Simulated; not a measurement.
## The dispersion tail between sheets: HfS2 on HfS2

Two rigid sheets, HfS2 (1T) above HfS2 (1T) (upper sheet straight over the lower one, metal over metal), each with the shape of the free sheet, in a cell of 11.34 Å² and 31 Å height. The binding is the energy over the separate sheets in the same cell, negative where they attract. The registry is imposed and needn't be the lowest. Level of theory: PBE with D3(BJ) dispersion (plane waves to 420 eV, PAW). All rows share a 12×12×1 k mesh and Fermi-Dirac smearing of 0.05 eV (energies taken to zero smearing), without spin polarisation or spin-orbit coupling. D is the distance between the sheets' middle planes. A pairwise dispersion term between thin sheets far apart falls as D⁻⁴, and each sheet also meets the other's periodic image at 31 Å - D, so the binding should be a line through zero in x = 10⁴·[D⁻⁴ + (31 - D)⁻⁴]. The D3 term is pairwise, without screening or many-body terms, which change the tail of real sheets.

| x (Å⁻⁴) | binding (meV/Å²) | D (Å) |
|---|---|---|
| 3.349 | ? | 7.41 |
| 2.590 | -6.81 | 7.91 |
| 2.037 | -4.93 | 8.41 |
| 1.629 | -3.67 | 8.91 |
| 1.087 | -2.18 | 9.91 |
| 0.767 | -1.42 | 10.91 |

Taking a straight line for binding over the 5 complete rows: With u = x - 1.6, the rows have u = 0.9900, 0.4370, 0.0290, -0.5130, -0.8330. Means: u 0.022000, binding -3.802. About the means, the sum of products is -6.2833 and the sum of squares of u is 2.1265; the slope is their ratio. Least squares gives binding = -3.737 - 2.9547·u. Residuals (row less fit): -0.148, 0.098, 0.153, 0.041, -0.144; standard error 0.161 (degrees of freedom: 3). The line's value at x = 0 is 0.99 meV/Å², where the pure form has zero; the sheets' thickness and shorter-ranged terms bend the rows away from it.

Task: Estimate the missing binding (x = 3.349); what did the run itself give?

Result: u = 1.7490, so binding = -3.737 - 2.9547 × 1.7490 = -8.905 meV/Å². The calculation gives -9.56 meV/Å², 0.655 meV/Å² below the prediction (8.0 % of the range of binding in the table). The row lies outside the fitted rows, so this is an extrapolation.

Closer gaps and one wider gap were run too and aren't shown. The withheld row is the closest shown. Only series that bind by over 0.15 meV/Å² in every row, and that lie near a straight line, are tabulated.

Each row is one calculation, so residuals can be the form's limits or numerical noise.
